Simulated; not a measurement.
Start of a relaxation of GaP/ZnS (001) superlattice on ZnS, mixed-cation interfaces in a 1x2 pattern:

```
CELL_PARAMETERS angstrom
      3.84930     0.00000     0.00000
      0.00000     7.69859     0.00000
      0.00000     0.00000    32.96565
ATOMIC_POSITIONS crystal
  Zn 0.00000 0.00000 0.00000
  Ga 0.00000 0.50000 0.00000
  P  0.50000 0.00000 0.04205
  P  0.50000 0.50000 0.04205
  Ga 0.50000 0.25000 0.08411
  Ga 0.50000 0.75000 0.08411
  P  0.00000 0.25000 0.12616
  P  0.00000 0.75000 0.12616
  Ga 0.00000 0.00000 0.16821
  Ga 0.00000 0.50000 0.16821
  P  0.50000 0.00000 0.21026
  P  0.50000 0.50000 0.21026
  Ga 0.50000 0.25000 0.25232
  Ga 0.50000 0.75000 0.25232
  P  0.00000 0.25000 0.29437
  P  0.00000 0.75000 0.29437
  Ga 0.00000 0.00000 0.33642
  Ga 0.00000 0.50000 0.33642
  P  0.50000 0.00000 0.37848
  P  0.50000 0.50000 0.37848
  Ga 0.50000 0.25000 0.42053
  Ga 0.50000 0.75000 0.42053
  P  0.00000 0.25000 0.46258
  P  0.00000 0.75000 0.46258
  Zn 0.00000 0.00000 0.50464
  Ga 0.00000 0.50000 0.50464
  S  0.50000 0.00000 0.54592
  S  0.50000 0.50000 0.54592
  Zn 0.50000 0.25000 0.58720
  Zn 0.50000 0.75000 0.58720
  S  0.00000 0.25000 0.62848
  S  0.00000 0.75000 0.62848
  Zn 0.00000 0.00000 0.66976
  Zn 0.00000 0.50000 0.66976
  S  0.50000 0.00000 0.71104
  S  0.50000 0.50000 0.71104
  Zn 0.50000 0.25000 0.75232
  Zn 0.50000 0.75000 0.75232
  S  0.00000 0.25000 0.79360
  S  0.00000 0.75000 0.79360
  Zn 0.00000 0.00000 0.83488
  Zn 0.00000 0.50000 0.83488
  S  0.50000 0.00000 0.87616
  S  0.50000 0.50000 0.87616
  Zn 0.50000 0.25000 0.91744
  Zn 0.50000 0.75000 0.91744
  S  0.00000 0.25000 0.95872
  S  0.00000 0.75000 0.95872
```

The numbers are results of PBE (plane waves to 420 eV, PAW), not measurements. Scalar-relativistic, without spin–orbit coupling. Its k-point mesh 6×3×1, Fermi–Dirac width 0.01 eV.

Held fixed: cell quantities a, b, angles; free forces relaxed under 0.025 eV/Å.

### Question
What does it relax into, and how much energy is released?

### Answer
The energy falls by 0.317 eV, and the end has space group Pmm2, which the start had and the run cannot lower.

```
CELL_PARAMETERS angstrom
      3.84930     0.00000     0.00000
      0.00000     7.69859     0.00000
      0.00000     0.00000    33.01051
ATOMIC_POSITIONS crystal
  Zn 0.00000 0.00000 0.00376
  Ga 0.00000 0.50000 0.00145
  P  0.50000 0.00000 0.04162
  P  0.50000 0.50000 0.04235
  Ga 0.50000 0.24265 0.08415
  Ga 0.50000 0.75735 0.08415
  P  0.00000 0.25173 0.12618
  P  0.00000 0.74827 0.12618
  Ga 0.00000 0.00000 0.16785
  Ga 0.00000 0.50000 0.16855
  P  0.50000 0.00000 0.20999
  P  0.50000 0.50000 0.21058
  Ga 0.50000 0.24914 0.25232
  Ga 0.50000 0.75086 0.25232
  P  0.00000 0.24898 0.29440
  P  0.00000 0.75102 0.29440
  Ga 0.00000 0.00000 0.33684
  Ga 0.00000 0.50000 0.33604
  P  0.50000 0.00000 0.37905
  P  0.50000 0.50000 0.37795
  Ga 0.50000 0.25260 0.42053
  Ga 0.50000 0.74740 0.42053
  P  0.00000 0.24436 0.46266
  P  0.00000 0.75564 0.46266
  Zn 0.00000 0.00000 0.50466
  Ga 0.00000 0.50000 0.49948
  S  0.50000 0.00000 0.54713
  S  0.50000 0.50000 0.54503
  Zn 0.50000 0.24657 0.58739
  Zn 0.50000 0.75343 0.58739
  S  0.00000 0.25248 0.62867
  S  0.00000 0.74752 0.62867
  Zn 0.00000 0.00000 0.66927
  Zn 0.00000 0.50000 0.67044
  S  0.50000 0.00000 0.71064
  S  0.50000 0.50000 0.71162
  Zn 0.50000 0.24857 0.75229
  Zn 0.50000 0.75143 0.75229
  S  0.00000 0.24819 0.79357
  S  0.00000 0.75181 0.79357
  Zn 0.00000 0.00000 0.83544
  Zn 0.00000 0.50000 0.83401
  S  0.50000 0.00000 0.87698
  S  0.50000 0.50000 0.87506
  Zn 0.50000 0.25397 0.91720
  Zn 0.50000 0.74603 0.91720
  S  0.00000 0.25325 0.95839
  S  0.00000 0.74675 0.95839
```
